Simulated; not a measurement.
The crystal is rocksalt MgO, printed in a non-standard cell.

Inside the gap of an insulator the Bloch states are evanescent, with a wavenumber k + iκ along the transport direction.

Data:

```xyz
8
Lattice="2.9753 0.0000 0.0000 0.0000 8.4153 0.0000 0.0000 0.0000 2.9753" Properties=species:S:1:pos:R:3 pbc="T T T"
Mg     2.2314     7.3634     0.7438
Mg     0.7438     5.2596     2.2315
Mg     0.7438     1.0519     2.2315
Mg     2.2314     3.1558     0.7438
O      2.2314     1.0519     0.7438
O      3.7191     3.1558     2.2315
O      0.7438     7.3634     2.2315
O     -0.7438     5.2596     0.7438
```

The cell was relaxed by PBE-D3(BJ).

Transport runs along the normal of the first two printed cell vectors, which is a face diagonal of the conventional cubic cell.

No gap correction and no spin-orbit coupling; mid-gap is the computed energy nearest the middle.

Task: State the band gap and the smallest decay constant κ at mid-gap according to r2SCAN.

Result: Gap 5.66 eV on a 10×4×10 mesh; κ = 0.359 1/Å, at the zone centre.
